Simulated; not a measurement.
## PBE against r2SCAN: BP, biaxial strain −0.43 %, plane normal [001], relaxed out of plane

Base system: BP in the zinc blende structure (space group F-43m, No. 216; a = 4.5483 Å). Axes: x, y, z lie along the cube axes.

(Cell as relaxed with PBE.)

Levels (PAW, earlier PAW set): PBE (420 eV, scalar-relativistic without spin-orbit coupling); r2SCAN (500 eV, spin-orbit coupling left out).

Each level relaxes its own structure.

```csv
base,PBE,r2SCAN
volume per atom,11.76 Å³,11.67 Å³
lattice parameter a,8.595 bohr,8.573 bohr
band gap,1.25 eV,1.41 eV
```

One thing is altered: biaxial strain −0.43 %, plane normal [001], relaxed out of plane (Cartesian); in-plane vectors clamped, the third vector and the atoms free.

```csv
quantity,PBE,r2SCAN
"valley order (the lowest conduction-band minima on the path, energy above the VBM, named in the base's zone)","a point along [010], about 1.1 Å⁻¹ from Γ 1.21 eV; a point along [001], about 1.2 Å⁻¹ from Γ 1.27 eV",(withheld)
volume per atom,11.68 Å³,(withheld)
mean in-plane stress (compression positive),+1.7 GPa,(withheld)
```

Question: Given the PBE results, estimate those of r2SCAN.

Answer: 
- valley order (the lowest conduction-band minima on the path, energy above the VBM, named in the base's zone), r2SCAN: a point along [010], about 1.1 Å⁻¹ from Γ 1.37 eV; a point along [001], about 1.2 Å⁻¹ from Γ 1.43 eV
- volume per atom, r2SCAN: 11.59 Å³
- mean in-plane stress (compression positive), r2SCAN: +1.8 GPa

Both order the valleys alike; PBE's volume per atom lies 0.09 Å³ above r2SCAN's (0.8 %); PBE's in-plane stress lies 0.1 GPa below r2SCAN's. Neither level is exact; r2SCAN is the comparison here, not a measurement.

Whether these cells are dynamically stable was not tested.
